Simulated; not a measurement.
# TaN: alloy series

The reference is TaN in the rock salt structure (space group Fm-3m, No. 225; a = 4.416 Å).

The other end (x = 1) is NbN in the rock salt structure (space group Fm-3m, No. 225): 10.80 Å³/atom, gap zero.

Nb replaces a fraction x of Ta; each row is one arrangement (x, atoms in the cell, starting space group or random), fully relaxed.

Method: PBE, PAW, 420 eV (no spin-orbit coupling), earlier PAW set.

Notes on the quantities. mixing energy: to 0.01 eV only: unlike meshes or grids.

| case | mixing energy | shortest interatomic distance |
|---|---|---|
| base | – | 2.208 Å |
| x(Nb) = 0.333, 6 atoms, I4/mmm | -0.01 eV/atom | ? |
| x(Nb) = 0.5, 8 atoms, P4/nmm | -0.06 eV/atom | 2.196 Å |
| x(Nb) = 0.667, 6 atoms, I4/mmm | -0.01 eV/atom | 2.154 Å |
| x(Nb) = 0.75, 8 atoms, R-3m | -0.01 eV/atom | 2.185 Å |

### Question
Estimate the withheld entry from the other rows. The distance depends on the ordering as well as on x.

### Answer

- x(Nb) = 0.333, 6 atoms, I4/mmm, shortest interatomic distance: 2.137 Å

Each cell is one ordered arrangement of few atoms, which overstates ordering effects compared with a random alloy. Symmetry held both end members cubic, whereas the x = 0.5 cell could buckle its layers and stretch along c. Its mixing energy of -0.06 eV/atom therefore includes energy gained by distortion, not by mixing alone. Stability against further distortions was not tested. All final runs are without spin polarisation. This is not the structure that TaN has at room temperature and ambient pressure.
